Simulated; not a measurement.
**RbBr: response to strain**

The reference is RbBr in the rock salt structure (space group Fm-3m, No. 225; a = 7.018 Å). Axes: x, y, z lie along the cube axes.

Strains are applied to the cell and any free atomic positions relax; under biaxial strain the out-of-plane vector relaxes too.

Method: PBE, PAW, cutoff 420 eV, no spin-orbit coupling.

| biaxial strain, plane normal [001], relaxed out of plane (%) | band gap (eV) |
|---|---|
| 0 | 4.19 |
| 0.5 | 4.17 |
| 1 | 4.15 |
| 1.5 | 4.12 |
| 2 | ? |
| 2.5 | 4.08 |
| 3 | 4.06 |

Task: Fit E_g = E₀ + Dε (ε in %) to the rows shown and predict the withheld row.

Result: Least squares on the printed values gives E₀ = 4.19 eV, D = -44.1 meV per % of strain (largest residual 0.00 eV); this predicts 4.10 eV, and the run gives 4.10 eV, in agreement.

Stability against distortions was not tested.
